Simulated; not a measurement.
**Hypothetical diamond Ag, thickness series**

Consider Ag in the diamond structure (space group Fd-3m, No. 227; a = 6.218 Å; a hypothetical phase, not in the database extracts checked). Axes: x, y, z lie along the cube axes.

Free-standing slabs (2 atom(s) a layer) normal to [110] with 15 Å of vacuum; in-plane cell held at bulk.

Levels (PAW): PBE (420 eV, no SOC); PBEsol (420 eV, no spin-orbit coupling).

The base cell above is that of PBE; each level relaxes its own structures.

```tsv
case	shortest interatomic distance, PBE	shortest interatomic distance, PBEsol
1 layer	2.634 Å	2.581 Å
2 layers	2.679 Å	2.618 Å
3 layers	2.678 Å	2.621 Å
4 layers	2.677 Å	2.619 Å
5 layers	2.681 Å	2.615 Å
6 layers	2.684 Å	2.617 Å
7 layers	2.683 Å	2.609 Å
```

PBE lies above PBEsol in every row, by 0.053 Å to 0.074 Å. From 2 layers up, they disagree on the order of most pairs, such as 6 layers and 3 layers, but these differences between thicknesses are small beside the gap between the two functionals.

No phonon test of stability was made.
